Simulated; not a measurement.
The starting structures come from a database of crystals and need not be the phases stable at ambient conditions.

By LDA and PBEsol, the system below comes out a metal.

Here is the system:

```
CELL_PARAMETERS angstrom
      3.99013     0.00000     0.00000
      0.00000     4.07549     0.00000
      0.00000    -2.03774     3.52948
ATOMIC_POSITIONS crystal
  Y  0.00000 0.00000 0.00000
  Si 0.50000 0.66667 0.33333
  Si 0.50000 0.33333 0.66667
```

Space group of this cell: P6/mmm. The cell is taken as given; by PBEsol its mean pressure is -2.3 GPa.

The current runs along the normal of the first two printed vectors, the (100) plane. All runs by the program, plane waves and PAW, without spin-orbit coupling; the base is PBEsol.

| run | mean pressure (GPa) | G/A, both spins (10¹⁵ S/m²) |
|---|---|---|
| base | -2.3 | 1.02 |
| all lengths scaled by 0.98 | 3.4 | 1.03 |
| all lengths scaled by 1.02 | -6.5 | 1.01 |
| lda in place of pbesol | -4.4 | 1.03 |
| lengths across the current scaled by 0.98, ions clamped | 1.3 | … |
| lengths across the current scaled by 1.02, ions clamped | -5.2 | … |
| lengths along the current scaled by 0.97, ions clamped | 0.7 | … |
| lengths along the current scaled by 1.03, ions clamped | -4.6 | 1.05 |

Task: Fill in the missing entries.

Result: 
- lengths across the current scaled by 0.98, ions clamped, G/A, both spins (10¹⁵ S/m²): 1.07
- lengths across the current scaled by 1.02, ions clamped, G/A, both spins (10¹⁵ S/m²): 0.96
- lengths along the current scaled by 0.97, ions clamped, G/A, both spins (10¹⁵ S/m²): 0.93
